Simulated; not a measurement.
A computed series for GaN: response to strain

Base system: GaN in the wurtzite structure (space group P6_3mc, No. 186; a = 3.183 Å, c = 5.184 Å). Axes: x lies along a and z along c of the hexagonal cell.

Strains are applied to the cell and any free atomic positions relax; under biaxial strain the out-of-plane vector relaxes too; under stress the whole cell relaxes.

Calculations: Kohn–Sham DFT with the r2SCAN functional, run with PAW and 500 eV plane waves, no spin-orbit coupling.

Notes on the quantities. pressure: mean of the normal stresses, compression positive.

```csv
case,electron mass,band gap,pressure,volume per atom
base,"0.17 mₑ along c, 0.19 mₑ across (at Γ)",2.35 eV,0.00 GPa,11.37 Å³
"biaxial strain −3.37 %, plane normal [001], relaxed out of plane",?,2.43 eV,11.42 GPa,10.79 Å³
"biaxial strain −1.74 %, plane normal [001], relaxed out of plane","0.17 mₑ out of plane, 0.20 mₑ in plane (at Γ)",2.42 eV,5.57 GPa,11.07 Å³
"biaxial strain +0.79 %, plane normal [001], relaxed out of plane","0.17 mₑ out of plane, 0.18 mₑ in plane (at Γ)",2.27 eV,-2.30 GPa,11.51 Å³
"biaxial strain +0.95 %, plane normal [001], relaxed out of plane","0.17 mₑ out of plane, 0.18 mₑ in plane (at Γ)",2.25 eV,-2.75 GPa,11.54 Å³
isotropic strain −0.87 %,"0.18 mₑ along c, 0.20 mₑ across (at Γ)",2.53 eV,5.46 GPa,11.08 Å³
isotropic strain −0.69 %,"0.18 mₑ along c, 0.20 mₑ across (at Γ)",2.50 eV,4.28 GPa,11.14 Å³
"uniaxial stress, 1 GPa compression along x","0.17 mₑ along z, 0.19 mₑ across (at Γ)",2.34 eV,–,11.35 Å³
tensor shear ε_xy = −2.34 %,"0.17 mₑ along z, 0.19 mₑ across (at Γ)",2.20 eV,0.01 GPa,11.37 Å³
"uniaxial stress, 2 GPa tension along x","0.17 mₑ along z, 0.19 mₑ across (at Γ)",2.31 eV,–,?
```

Question: Some entries are withheld; estimate them.

Answer: 
- biaxial strain −3.37 %, plane normal [001], relaxed out of plane, electron mass: 0.16 mₑ out of plane, 0.22 mₑ in plane (at Γ)
- uniaxial stress, 2 GPa tension along x, volume per atom: 11.41 Å³

Effective masses come from finite differences of ±0.01 Å⁻¹. Beyond what the load breaks, stability against distortions was not tested.
